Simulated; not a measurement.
# L1₀ (CuAu-type) CuAu

Method: rVV10 (PAW).

Run with plane-wave cutoff 520 eV, 20×20×16 k mesh (along the axes of the cell as run), Fermi–Dirac smearing 0.05 eV, no spin polarisation, scalar-relativistic PAW data made under PBE.

Cell: relaxed at this level.

| Quantity | Result |
|---|---|
| volume per atom | 15.37 Å³/atom |
| bulk modulus B0 | 134 GPa |
| equilibrium lattice constant a (two-atom tetragonal cell) | 2.935 Å |
| lattice parameter c (two-atom tetragonal cell) | 3.568 Å |
| band gap | zero (no gap) |
| pressure derivative B′ of the bulk modulus | 5.1 |

Measured, for comparison: lattice constant a 2.8 Å (temperature not stated, no zero-point or thermal correction; as tabulated in Nepal et al. (2019), arXiv:1905.09348); lattice parameter c 3.67 Å (temperature not stated, no zero-point or thermal correction; as tabulated in Mehl et al. (2016), arXiv:1607.02532). Computed (rounded) less measured: lattice constant a +4.8 %, lattice parameter c -2.8 %.

Note: the bulk modulus comes from volumes at which shape and atoms were relaxed.

Spin–orbit coupling is not included; it can shift volumes and moduli of such heavy elements.

Cost on a shared machine: roughly 8 core-minutes.
